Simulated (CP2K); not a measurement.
Input and output of a self-consistent single point for ZnS (P6_3mc, 8 atoms in the cell) (CP2K).

Method of the run: LDA (Pade form), GPW, DZVP-MOLOPT-SR-GTH basis, GTH-PADE potentials (GTH_POTENTIALS) (CP2K 2026.2).

```
ZnS
1.0
    3.80895     0.00000     0.00000
   -1.90447     3.29865     0.00000
    0.00000     0.00000    12.45260
Zn S
4 4
Direct
  0.66667   0.33333   0.74993
  0.33333   0.66667   0.24993
  0.00000   0.00000   0.50000
  0.00000   0.00000   0.00000
  0.66667   0.33333   0.93773
  0.33333   0.66667   0.43773
  0.00000   0.00000   0.68734
  0.00000   0.00000   0.18734
```

Reference input (self-consistent single point, DFT PBE, GPW, DZVP-MOLOPT-SR-GTH basis, GTH-PBE potentials (GTH_POTENTIALS)): CUTOFF = 600 Ry; REL_CUTOFF = 60 Ry; KPOINTS/SCHEME = MONKHORST-PACK 7 7 2; GAMMA_CENTERED = T; XC_FUNCTIONAL = PBE; Zn/BASIS_SET = DZVP-MOLOPT-SR-GTH; Zn/POTENTIAL = GTH-PBE-q12; S/BASIS_SET = DZVP-MOLOPT-SR-GTH; S/POTENTIAL = GTH-PBE-q6; METHOD = GPW; EPS_DEFAULT = 1e-11; NGRIDS = 5. This run's input differs from it in these lines:

```diff
@@ -39,3 +39,3 @@
     &XC
-      &XC_FUNCTIONAL PBE
+      &XC_FUNCTIONAL PADE
       &END XC_FUNCTIONAL
@@ -76,3 +76,3 @@
       BASIS_SET DZVP-MOLOPT-SR-GTH
-      POTENTIAL GTH-PBE-q12
+      POTENTIAL GTH-PADE-q12
     &END KIND
@@ -80,3 +80,3 @@
       BASIS_SET DZVP-MOLOPT-SR-GTH
-      POTENTIAL GTH-PBE-q6
+      POTENTIAL GTH-PADE-q6
     &END KIND
```

The program printed (abridged):

```
 SCF WAVEFUNCTION OPTIMIZATION

  Step     Update method      Time    Convergence         Total energy    Change
     1 NoMix/Diag. 0.40E+00      -     1.64548537      -283.3653547933 -2.83E+02
     2 Broy./Diag. 0.40E+00      -     0.09656172      -283.8603969374 -4.95E-01
     3 Broy./Diag. 0.40E+00      -     0.01600193      -283.0090093355  8.51E-01
     4 Broy./Diag. 0.40E+00      -     0.01427274      -283.0782911817 -6.93E-02
     5 Broy./Diag. 0.40E+00      -     0.00434298      -283.1000019829 -2.17E-02
     6 Broy./Diag. 0.40E+00      -     0.00025773      -283.0613380094  3.87E-02
     7 Broy./Diag. 0.40E+00      -     0.00003377      -283.0583510011  2.99E-03
     8 Broy./Diag. 0.40E+00      -     0.00000627      -283.0584161878 -6.52E-05
     9 Broy./Diag. 0.40E+00      -     0.00000080      -283.0584831792 -6.70E-05
  *** SCF run converged in     9 steps ***

  Overlap energy of the core charge distribution:               0.00000000651690
  Self energy of the core charge distribution:               -415.31939091414665
  Core Hamiltonian energy:                                    122.40115057760954
  Hartree energy:                                              53.95587341352030
  Exchange-correlation energy:                                -44.09611626269127

  Total energy:                                              -283.05848317919117

 ENERGY| Total FORCE_EVAL ( QS ) energy [hartree]           -283.058486240110085

 FORCES| Atomic forces [hartree/bohr]
 FORCES|   Atom     x               y               z               |f|
 FORCES|      1 -1.87995746E-07  9.84719754E-08  1.43452586E-04   1.43452742E-04
   [... lines left out ...]

 STRESS| Analytical stress tensor [bar]
 STRESS|                        x                   y                   z
 STRESS|      x       -3.52425877932E+04  -3.90178054576E-01  -7.13738416935E-10
 STRESS|      y       -3.90178054576E-01  -3.52428354304E+04   1.45653084237E-04
 STRESS|      z       -7.13738416935E-10   1.45653084237E-04  -3.41780523350E+04
 STRESS| 1/3 Trace                                            -3.48878251862E+04
```

The run converged in 9 iterations. Against the reference run the pressure goes from 2.65 to -3.49 GPa, the largest force moves little (0.015 to 0.014 eV/Å) and the gap on the mesh goes from 2.168 to 1.898 eV.

The starting cell comes from a database of computed structures (which also holds hypothetical and non-ambient phases and stackings), without a prior relaxation at this level. Values carry the incompleteness of an atom-centred basis. With a pressure of about -3 GPa the cell is away from its equilibrium volume at this level.

Cost on one core of a shared machine: roughly 50 s.
